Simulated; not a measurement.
## V_O in spinel MgAl2O4

The numbers are results of PBE, PAW (plane waves to 420 eV), not measurements. Cell: 56 sites, 1×1×1; final energies on a 2×2×2 Γ-centred mesh. Site at the start: the O site. Finite-size correction: monopole term and site-potential alignment. Dielectric constants: PBE linear response of the host. These values are not converged in cell size to better than tenths of an eV.  Spin–orbit coupling is left out. Each state is the lowest found from its start.

```json
[
 {"charge": "+2", "moment (μB)": "not spin-polarised", "point group": "C3v", "largest move off a lattice site (Å)": "0.60", "image correction with alignment (eV)": "0.72"},
 {"charge": "+1", "moment (μB)": "1.0", "point group": "C3v", "largest move off a lattice site (Å)": "0.14", "image correction with alignment (eV)": "0.11"},
 {"charge": "0", "moment (μB)": "not spin-polarised", "point group": "C3v", "largest move off a lattice site (Å)": "0.19", "image correction with alignment (eV)": "0.01"},
 {"charge": "−1*", "moment (μB)": "quenched", "point group": "C3v", "largest move off a lattice site (Å)": "0.22", "image correction with alignment (eV)": "–"}
]
```

* At this level the carrier isn't localised at the defect: at charge −1 electrons occupy the conduction band. Such a state is shallow or no state of the defect, and this cell gives it no level.

Point groups are those of the whole cell at tolerances of 0.03 and 0.1 Å ("near" where only the looser one holds); none is given for unsettled states.

Starting moments that weren't kept: charge −1 began with 1 μB and ended with 0.0.

Transition levels above the valence-band maximum: ε(+2/+1) = 2.30 eV; ε(+1/0) = 2.89 eV. On the lower envelope of the bound states, inside the gap: (+2/+1) at 2.30 eV; (+1/0) at 2.89 eV.

Flagged in the runs: a host whose relaxation on this sampling wasn't shown to rest.

All states together cost around 40 core-minutes (rough).
